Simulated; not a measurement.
H on the 1x1 (0001) surface of TiB2 (cut with top plane Ti), one in a 2x2 cell: adsorption energies (eV for each) against ½ H2(g) (plane waves, PAW). Structures relaxed with PBE; the other functionals are single points on them, with slab and gas at the same level. No dispersion, zero-point or thermal terms. Symmetry held H laterally at each site, so only its height could relax, and a row needn't be a stable site.

Slab: 41 atoms, 9.6 Å thick at the start under the adsorbate (thin: gaps and levels are the slab's own); k 5x5x1, smearing 0.1 eV, dipole-corrected; 16 atoms held, the rest relaxed; each run with such symmetry as its start has; no spin, no spin-orbit, no U, no dispersion correction.

```json
[
 {"site": "top Ti", "PBE": "0.23", "RPBE": "0.30", "r2SCAN": "…"},
 {"site": "over B at depth 1.5 Å", "PBE": "-1.21", "RPBE": "-1.09", "r2SCAN": "…"},
 {"site": "bridge Ti-Ti (span 3.0 Å)", "PBE": "-0.98", "RPBE": "-0.87", "r2SCAN": "…"}
]
```

Complete the blanks.


- top Ti, r2SCAN: 0.20
- over B at depth 1.5 Å, r2SCAN: -1.34
- bridge Ti-Ti (span 3.0 Å), r2SCAN: -1.10

RPBE moves the energies by 0.10 eV on average against PBE and puts 'over B at depth 1.5 Å' lowest, as PBE does. r2SCAN moves the energies by -0.09 eV on average against PBE and puts 'over B at depth 1.5 Å' lowest, as PBE does.

The program is a quantum-chemistry and plane-wave code.
